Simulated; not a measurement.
Effect of biaxial strain +1.67 %, plane normal [111], relaxed out of plane on CdTe

Consider CdTe in the zinc blende structure (space group F-43m, No. 216; a = 6.618 Å). Axes: x, y, z lie along the cube axes.

Modification: tensile biaxial strain of 1.67 % in the plane normal to [111], as in epitaxy on a mismatched substrate; the out-of-plane cell vector and the atoms relax.

Computed with an electronic-structure code, PBE, PAW, cutoff 420 eV, without spin-orbit coupling. Settings: 9×9×9 k-points, 0.05 eV Fermi–Dirac smearing.

The volume per atom rises by 0.76 Å³ to 36.99 Å³ and the space group becomes R3m (No. 160) (base: F-43m (No. 216)). The shortest interatomic distance rises by 0.004 Å to 2.870 Å and the energy grows by 4.0 meV/atom. The pressure (mean of the normal stresses, compression positive) goes from zero to -0.69 GPa and the band gap drops by 0.13 eV, from 0.59 eV to 0.46 eV (an upper bound: an edge found on the path is not a true extremum; the changed cell). The out-of-plane strain is -1.23 % and the ratio −ε⊥/ε∥ comes out as 0.74. The mean in-plane stress (compression positive) is -1.0 GPa.

Final structure (turned so that z lies along the plane normal):

```
CELL_PARAMETERS angstrom
      4.75780     0.00000     0.00000
      2.37890     4.12038     0.00000
      2.37890    -1.37346     3.77386
ATOMIC_POSITIONS crystal
  Cd 0.00347 0.99826 0.99479
  Te 0.49653 0.25174 0.75521
```

Spin-orbit coupling, missing from the scalar runs, can matter with Te. No phonon test of stability was made.
